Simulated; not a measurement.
MnO: ↑↓ start, q = (0, 1/2, 1/2), 4 atoms

Consider MnO in the rock salt structure (space group Fm-3m, No. 225; a = 4.472 Å; ferromagnetic).

It is then changed as follows: the moments start antiparallel in the pattern ↑↓ in a 4-atom cell (cell doubled with q = (0, 1/2, 1/2) in the reciprocal basis of the base), and the cell is relaxed again.

Level of theory: PBEsol+U (U_eff on d states: Mn 3.90 eV), scalar-relativistic without spin-orbit coupling. Γ-centred 10×10×8 mesh, Fermi–Dirac width 0.05 eV, for the changed cell.

- Shortest interatomic distance: 222.1 pm (base 223.6 pm)
- Energy relative to the base (σ→0): -0.02 eV/atom (to 0.01 eV only: unlike meshes or grids)
- Band gap: 0.52 eV (base zero)
- Gap character (in this cell's own zone, which can be folded): indirect, R → Γ
- Magnetic state: antiferromagnetic (moments cancel) (base ferromagnetic)
- Largest site moment: 4.3 μB (base 4.3 μB)

Final structure:

```
CELL_PARAMETERS angstrom
      3.15806     0.00000     0.00000
      0.00000     3.15806     0.00000
      0.00000     0.00000     4.44184
ATOMIC_POSITIONS crystal
  O  0.00000 0.00000 0.00000
  O  0.50000 0.50000 0.50000
  Mn 0.00000 0.00000 0.50000
  Mn 0.50000 0.50000 0.00000
```

Site moments (μB): O -0.06, O 0.06, Mn 4.25, Mn -4.25.

In the order run here, ferromagnetic layers alternate along a cube axis of the rock salt structure (c of this cell). This isn't the order of real MnO, whose ferromagnetic layers alternate along a body diagonal. No symmetry-breaking start was tried, so stability is untested. Both spin channels have the same gap. In its common phase, real MnO is an antiferromagnetic insulator at low temperature. Labels are those of the standard path for a primitive tetragonal cell.
